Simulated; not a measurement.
# Sn: element substitutions

The reference is Sn (space group I4_1/amd, No. 141; a = 5.947 Å, c = 3.212 Å).

Each row replaces one element on all its sites; cell and atoms are relaxed.

Calculations: unnamed code, PBE, PAW, cutoff 420 eV, no spin-orbit coupling.

Candidates:
(a) Sn → Cd
(b) Sn → C
(c) Sn → H

Base values:

The volume per atom is 28.40 Å³.

Task: Order them by volume per atom, highest first.

Result: (a) Sn → Cd (25.81 Å³), (b) Sn → C (5.69 Å³), (c) Sn → H (3.42 Å³)

Whether these cells are dynamically stable was not tested. As relaxed here, Cd and H are hypothetical phases, not in the database extracts checked. C and H left the parent's structure type on relaxing: both ended in the diamond structure (Fd-3m). The H cell is an atomic network held by symmetry, with four neighbours at 1.30 Å around each atom. It isn't solid molecular H₂, which takes up far more volume per atom.
